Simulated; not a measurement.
# Response to strain in CdSe

Start from CdSe in the zinc blende structure (space group F-43m, No. 216).

```yaml
crystal:
  lattice:
    - [0.00000, 3.09821, 3.09821]
    - [3.09821, 0.00000, 3.09821]
    - [3.09821, 3.09821, 0.00000]
  atoms:
    - { symbol: Cd, position: [0.00000, 0.00000, 0.00000] }
    - { symbol: Se, position: [0.25000, 0.25000, 0.25000] }
```

Cartesian axes are those of the cell as printed.

Strains are applied to the cell and any free atomic positions relax.

Level of theory: PBE (PAW, no spin-orbit coupling).

Notes on the quantities. pressure: mean of the normal stresses, compression positive; energy relative to the base: free energy F.

```json
[
 {"variant": "base", "volume per atom": "29.74 Å³", "pressure": "-0.01 GPa", "energy relative to the base": "0 meV/atom"},
 {"variant": "uniaxial strain ε_zz = −2.50 %", "volume per atom": "29.00 Å³", "pressure": "1.18 GPa", "energy relative to the base": "+3.3 meV/atom"},
 {"variant": "uniaxial strain ε_zz = −1.50 %", "volume per atom": "29.29 Å³", "pressure": "0.69 GPa", "energy relative to the base": "+1.2 meV/atom"},
 {"variant": "uniaxial strain ε_zz = −0.50 %", "volume per atom": "29.59 Å³", "pressure": "0.22 GPa", "energy relative to the base": "+0.1 meV/atom"},
 {"variant": "uniaxial strain ε_zz = +0.50 %", "volume per atom": "29.89 Å³", "pressure": "-0.23 GPa", "energy relative to the base": "+0.1 meV/atom"},
 {"variant": "uniaxial strain ε_zz = +1.00 %", "volume per atom": "30.04 Å³", "pressure": "(withheld)", "energy relative to the base": "+0.5 meV/atom"},
 {"variant": "uniaxial strain ε_zz = +1.50 %", "volume per atom": "30.19 Å³", "pressure": "-0.66 GPa", "energy relative to the base": "+1.2 meV/atom"},
 {"variant": "uniaxial strain ε_zz = +2.00 %", "volume per atom": "30.33 Å³", "pressure": "(withheld)", "energy relative to the base": "+2.1 meV/atom"},
 {"variant": "uniaxial strain ε_zz = +2.50 %", "volume per atom": "30.48 Å³", "pressure": "-1.06 GPa", "energy relative to the base": "+3.3 meV/atom"},
 {"variant": "uniaxial strain ε_zz = +3.00 %", "volume per atom": "30.63 Å³", "pressure": "(withheld)", "energy relative to the base": "+4.7 meV/atom"}
]
```

Question: Fill in the withheld entries from the trend.

Answer: 
- uniaxial strain ε_zz = +1.00 %, pressure: -0.45 GPa
- uniaxial strain ε_zz = +2.00 %, pressure: -0.86 GPa
- uniaxial strain ε_zz = +3.00 %, pressure: -1.26 GPa

No phonon test of stability was made.
